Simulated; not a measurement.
# Element substitutions in TiAl2

Consider TiAl2 (space group Cmmm, No. 65).

```
CELL_PARAMETERS angstrom
      1.95083    -6.02733     0.00000
      1.95083     6.02733     0.00000
      0.00000     0.00000     3.97039
ATOMIC_POSITIONS crystal
  Ti 0.84373 0.15627 0.00000
  Ti 0.15627 0.84373 0.00000
  Al 0.50000 0.50000 0.00000
  Al 0.00000 0.00000 0.50000
  Al 0.67280 0.32720 0.50000
  Al 0.32720 0.67280 0.50000
```

Each row replaces one element on all its sites; cell and atoms are relaxed.

Calculations: Kohn–Sham DFT with the PBEsol functional, run with PAW and 420 eV plane waves, no SOC.

```
case        density  shortest interatomic distance
-------  ----------  -----------------------------
base     3.62 g/cm³                     5.095 bohr
Al → Si  4.03 g/cm³                     4.523 bohr
Al → Sn  7.52 g/cm³                     5.375 bohr
Ti → Sn  (withheld)                     (withheld)
```

Problem. Some entries are withheld; estimate them.

Solution. 
- Ti → Sn, density: 4.77 g/cm³
- Ti → Sn, shortest interatomic distance: 5.396 bohr

Whether these cells are dynamically stable was not tested. As relaxed here, TiSi2, TiSn2 and Al2Sn are hypothetical phases, not in the database extracts checked. All final runs are without spin polarisation. TiSi2 and TiSn2 changed shape or symmetry markedly on relaxing and may have left the parent's structure type.
